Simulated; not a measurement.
Adsorption energy and surface dipole of H on the 1x1 (0001) surface of hcp Ru, one in a 2x2 cell, started at the site 'bridge Ru-Ru (span 2.7 Å)', worked from the runs' numbers; total energies count from the potentials' own zero.

Calculation: RPBE, at the PBE geometry (plane waves to 420 eV, PAW).

Model: 17-atom slab, 6.3 Å thick at the start under the adsorbate (thin: gaps and levels are the slab's own), 6x6x1 mesh, Fermi-Dirac 0.1 eV, dipole correction, single point; on the structure that PBE left under its start's symmetry; no spin, no spin-orbit, no U, no dispersion correction. At the end it is bonded to 3 Ru. In PBE it is, or lies within 0.03 eV of, the lowest of the starts that converged; the order may differ at this level.

| quantity | value |
|---|---|
| slab with the adsorbate | -94184.411 eV |
| clean slab, same cell and mesh | -94167.896 eV |
| reference, ½ H2(g) | -16.036 eV |
| area of the cell | 25.66 Å² |
| change of the step from the bottom to the top vacuum level | 0.026 eV |

Task: What is the adsorption energy against this reference?

Result: E(slab + adsorbate) − E(slab) − E(reference) = -0.48 eV, so in this state the adsorbate is more stable than in the reference, at a coverage of 3.90 a nm².
